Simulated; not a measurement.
System: CsCl-type TlI (high-temperature phase). Method: PBE0 (PAW).

Numerical settings: plane-wave cutoff 460 eV, 6×6×6 k mesh, Fermi–Dirac smearing 0.01 eV, scalar-relativistic PAW data made under PBE.

Cell (measured lattice):

```yaml
crystal:
  lattice:
    - [4.20500, 0.00000, 0.00000]
    - [0.00000, 4.20500, 0.00000]
    - [0.00000, 0.00000, 4.20500]
  atoms:
    - { symbol: Tl, position: [0.00000, 0.00000, 0.00000] }
    - { symbol: I, position: [0.50000, 0.50000, 0.50000] }
```

Q: Predict the band gap, smallest direct gap on the k points sampled and Γ–Γ gap.

A: 
- band gap = 2.91 eV
- smallest direct gap on the k points sampled = 3.22 eV
- Γ–Γ gap = 8.40 eV

Note: cell and atoms aren't relaxed at this level (pressure 0.8 GPa).

Spin–orbit coupling is not included; with these elements it can move the gap by several tenths of an eV or more.
